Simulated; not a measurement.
The starting structures come from a database of crystals and need not be the phases stable at ambient conditions.

 Where the default PAW files enter, the runs use the earlier of the program's two default sets.

By PBEsol, the system below comes out a metal.

Given:

```yaml
crystal:
  lattice:
    - [2.44802, 0.00000, 0.00000]
    - [-1.22401, 2.12005, 0.00000]
    - [0.00000, 0.00000, 4.07281]
  atoms:
    - { symbol: Ni, position: [0.33333, 0.66667, 0.25000] }
    - { symbol: Ni, position: [0.66667, 0.33333, 0.75000] }
```

Space group of this cell: P6_3/mmc, hcp (Mg type). The cell is taken as given; by PBEsol its mean pressure is -3.1 GPa.

Signs of the converged moments (0: under 0.4 μB), in the order of the atoms: + +.

Method: PBEsol (plane waves, PAW).

The current runs along the normal of the first two printed vectors; no spin-orbit coupling. Scaled by the factor s: the length along the current (ions clamped). Meshes 30×30×14 and 48×48 across the current in all rows.

| s | mean pressure (GPa) | ballistic conductance per area (both spins) (× 10¹⁵ S/m²) |
|---|---|---|
| 0.97 | 3.9 | ? |
| 1.00 | -3.1 | 1.79 |
| 1.03 | -8.6 | 1.69 |

Question: Take the slope of the ballistic conductance per area (both spins) against ln s from the two given rows, extrapolate to s = 0.97, and say what the run there gives.

Answer: Slope = (1.69 − 1.79) / ln 1.03 = -3.38 × 10¹⁵ S/m². The line gives 1.79 + (-3.38) × ln 0.97 = 1.89 × 10¹⁵ S/m². The run gives 1.87 × 10¹⁵ S/m², 0.02 × 10¹⁵ S/m² under the line, a small part of the predicted step.
